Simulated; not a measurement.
A set of related cells and their band gap.

Cell A: CeO2 (fluorite, Fm-3m), 3 atoms in the cell; spin state with PBE: no moments, k-point mesh 10×10×10 on the run's own vectors.
```
CELL_PARAMETERS angstrom
      0.00000     2.73219     2.73219
      2.73219     0.00000     2.73219
      2.73219     2.73219     0.00000
ATOMIC_POSITIONS crystal
  Ce 0.00000 0.00000 0.00000
  O  0.25000 0.25000 0.25000
  O  0.75000 0.75000 0.75000
```

Cell B: CeHf2O6 (P-3m1), 18 atoms in the cell; this is a structure built by hand that this text hasn't matched to a measured one; spin state with PBE: no moments, k-point mesh 10×10×2 on the run's own vectors.
```yaml
crystal:
  lattice:
    - [3.70175, 0.00000, 0.00000]
    - [-1.85087, 3.20581, 0.00000]
    - [0.00000, 0.00000, 18.02616]
  atoms:
    - { symbol: Ce, position: [0.33333, 0.66667, 0.90739] }
    - { symbol: O, position: [0.66667, 0.33333, 0.95392] }
    - { symbol: O, position: [0.00000, 0.00000, 0.85928] }
    - { symbol: Ce, position: [0.66667, 0.33333, 0.09261] }
    - { symbol: O, position: [0.00000, 0.00000, 0.14072] }
    - { symbol: O, position: [0.33333, 0.66667, 0.04608] }
    - { symbol: Hf, position: [0.00000, 0.00000, 0.26317] }
    - { symbol: O, position: [0.33333, 0.66667, 0.30138] }
    - { symbol: O, position: [0.66667, 0.33333, 0.22576] }
    - { symbol: Hf, position: [0.33333, 0.66667, 0.42074] }
    - { symbol: O, position: [0.66667, 0.33333, 0.45884] }
    - { symbol: O, position: [0.00000, 0.00000, 0.38247] }
    - { symbol: Hf, position: [0.66667, 0.33333, 0.57926] }
    - { symbol: O, position: [0.00000, 0.00000, 0.61753] }
    - { symbol: O, position: [0.33333, 0.66667, 0.54116] }
    - { symbol: Hf, position: [0.00000, 0.00000, 0.73683] }
    - { symbol: O, position: [0.33333, 0.66667, 0.77424] }
    - { symbol: O, position: [0.66667, 0.33333, 0.69862] }
```

Cell C: HfO2 (fluorite, Fm-3m), 3 atoms in the cell, k-point mesh 12×12×12 on the run's own vectors.
```yaml
crystal:
  lattice:
    - [0.00000, 2.54877, 2.54877]
    - [2.54877, 0.00000, 2.54877]
    - [2.54877, 2.54877, 0.00000]
  atoms:
    - { symbol: Hf, position: [0.00000, 0.00000, 0.00000] }
    - { symbol: O, position: [0.75000, 0.75000, 0.75000] }
    - { symbol: O, position: [0.25000, 0.25000, 0.25000] }
```

All numbers come from an electronic-structure code, plane waves with PAW, the program's default PAW set, cutoff 420 eV, 500 eV for r2SCAN. The structures are at rest with PBE; other levels are single points on them. Neutral cells; Fermi-Dirac smearing of at most 0.05 eV in the solids, energies taken to zero width. The lattices are those relaxed with PBE, so at other levels the solids can be strained, which adds to the spread. Larger cells are relaxed on a coarser mesh till forces fall under 0.03 eV/Å, which some starts already meet. The structures are the rest points that the relaxations reached, not proven lowest. Spin-orbit coupling is left out. Runs with 4f elements can settle in higher electronic states, so these values are less sure. A dispersion term ran beside these levels; it doesn't touch the electrons. Gaps are highest filled to lowest empty Kohn-Sham level on the run's k-point mesh, states of defects and surfaces included; edges off the mesh make the true gap smaller, and under 0.08 eV counts as none.

Predict the band gap (eV) of each cell with PBE.


```csv
cell,PBE
A,1.92
B,1.38
C,3.75 (direct)
```

With PBE the value is lowest for B and highest for C.

How do the other levels compare?


```csv
system,r2SCAN
A,2.18
B,1.60
C,4.24 (direct)
```

With r2SCAN the value is lowest for B and highest for C.
